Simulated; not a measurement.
Starting geometry of a relaxation of a model of amorphous W16Si12N24, as a machine-learned potential (CHGNet) left it. It is a model cell: composition and starting density were chosen by hand, and all elements were melted together. Formal charges leave 72 electrons over.

```yaml
crystal:
  lattice:
    - [8.45472, 0.00000, 0.00000]
    - [0.00000, 8.45472, 0.00000]
    - [0.00000, 0.00000, 8.45472]
  atoms:
    - { symbol: W, position: [0.51570, 0.03842, 0.92736] }
    - { symbol: W, position: [0.32570, 0.83434, 0.64233] }
    - { symbol: W, position: [0.50630, 0.74813, 0.11052] }
    - { symbol: W, position: [0.75775, 0.80963, 0.94321] }
    - { symbol: W, position: [0.97938, 0.65531, 0.18512] }
    - { symbol: W, position: [0.49014, 0.43093, 0.47463] }
    - { symbol: W, position: [0.04328, 0.93486, 0.42510] }
    - { symbol: W, position: [0.61539, 0.27474, 0.18397] }
    - { symbol: W, position: [0.97590, 0.99805, 0.12712] }
    - { symbol: W, position: [0.22208, 0.69808, 0.94048] }
    - { symbol: W, position: [0.65591, 0.82451, 0.62889] }
    - { symbol: W, position: [0.02925, 0.94729, 0.79239] }
    - { symbol: W, position: [0.71241, 0.67249, 0.36089] }
    - { symbol: W, position: [0.38199, 0.45320, 0.10747] }
    - { symbol: W, position: [0.48921, 0.08924, 0.45007] }
    - { symbol: W, position: [0.25994, 0.71548, 0.30473] }
    - { symbol: Si, position: [0.39946, 0.38582, 0.79811] }
    - { symbol: Si, position: [0.76124, 0.11693, 0.72183] }
    - { symbol: Si, position: [0.73928, 0.51663, 0.03527] }
    - { symbol: Si, position: [0.87533, 0.31973, 0.39516] }
    - { symbol: Si, position: [0.08820, 0.60838, 0.55828] }
    - { symbol: Si, position: [0.13144, 0.26416, 0.59120] }
    - { symbol: Si, position: [0.67520, 0.97791, 0.19643] }
    - { symbol: Si, position: [0.79842, 0.41071, 0.69800] }
    - { symbol: Si, position: [0.05286, 0.31971, 0.91411] }
    - { symbol: Si, position: [0.28279, 0.95179, 0.10000] }
    - { symbol: Si, position: [0.17381, 0.28044, 0.24388] }
    - { symbol: Si, position: [0.50852, 0.65260, 0.82843] }
    - { symbol: N, position: [0.82677, 0.04998, 0.91041] }
    - { symbol: N, position: [0.08367, 0.18284, 0.76555] }
    - { symbol: N, position: [0.48432, 0.59146, 0.29496] }
    - { symbol: N, position: [0.48320, 0.27085, 0.95701] }
    - { symbol: N, position: [0.28439, 0.94276, 0.43720] }
    - { symbol: N, position: [0.16148, 0.48836, 0.23684] }
    - { symbol: N, position: [0.67882, 0.25554, 0.42121] }
    - { symbol: N, position: [0.62643, 0.89724, 0.39374] }
    - { symbol: N, position: [0.29381, 0.60609, 0.52313] }
    - { symbol: N, position: [0.86933, 0.97589, 0.60207] }
    - { symbol: N, position: [0.28634, 0.94031, 0.85965] }
    - { symbol: N, position: [0.87756, 0.42773, 0.88838] }
    - { symbol: N, position: [0.99883, 0.79484, 0.99047] }
    - { symbol: N, position: [0.10426, 0.72183, 0.72402] }
    - { symbol: N, position: [0.68721, 0.55307, 0.58114] }
    - { symbol: N, position: [0.97958, 0.42256, 0.57275] }
    - { symbol: N, position: [0.38181, 0.26255, 0.28775] }
    - { symbol: N, position: [0.33477, 0.29609, 0.61063] }
    - { symbol: N, position: [0.06539, 0.21535, 0.08687] }
    - { symbol: N, position: [0.95996, 0.70339, 0.42711] }
    - { symbol: N, position: [0.82575, 0.45123, 0.24584] }
    - { symbol: N, position: [0.22184, 0.44433, 0.90310] }
    - { symbol: N, position: [0.55839, 0.05212, 0.68211] }
    - { symbol: N, position: [0.05774, 0.19971, 0.40077] }
```

Calculation: PBE, scalar-relativistic without spin-orbit coupling (plane waves to 420 eV, PAW). Sampling: one k-point at (1/4, 1/4, 1/4); Fermi-Dirac width 0.1 eV; no spin polarisation. The cell may change its volume and shape.

Cut-offs for bonds: W-W 3.04 Å, W-Si 2.74 Å, W-N 2.76 Å, Si-Si 2.60 Å, Si-N 2.30 Å, N-N 1.70 Å. Two cations that share two anions don't count as bonded, nor two that share one unless they lie closer than W-W 2.95 Å, W-Si 2.66 Å, Si-Si 2.38 Å.

Task: What does the relaxation do?

Result: The energy falls by 119 meV/atom in 47 steps, and the largest force component goes from 1.80 to 0.023 eV/Å. Self-consistency was reached. The volume changes by +1.4 %, to 612.7 Å³ (the energy change holds a step of up to some meV/atom where a fresh plane-wave basis is taken at the new cell). Stress components of up to 0.1 GPa stay. Mean coordination at one set of cut-offs (metal atoms count anions alone where O, N, F or Cl are present): W 4.25 to 3.94, Si 4.50 to 4.17, N 4.21 to 4.00.

Task: Which 12 atoms move most, and how (Å, apart from the cell's own change and a common shift)?

Result: 
```csv
atom,dx,dy,dz
W8,-0.66,-0.42,-0.35
Si26,0.80,0.16,0.22
W1,-0.02,-0.45,-0.58
W16,0.30,0.62,0.16
N32,0.20,-0.43,-0.41
Si19,-0.13,-0.48,0.35
N33,-0.20,0.43,0.24
W14,-0.25,0.24,0.39
W4,0.26,-0.41,-0.19
W3,0.39,-0.18,-0.25
N51,0.33,0.10,-0.25
N36,0.40,0.09,0.03
```
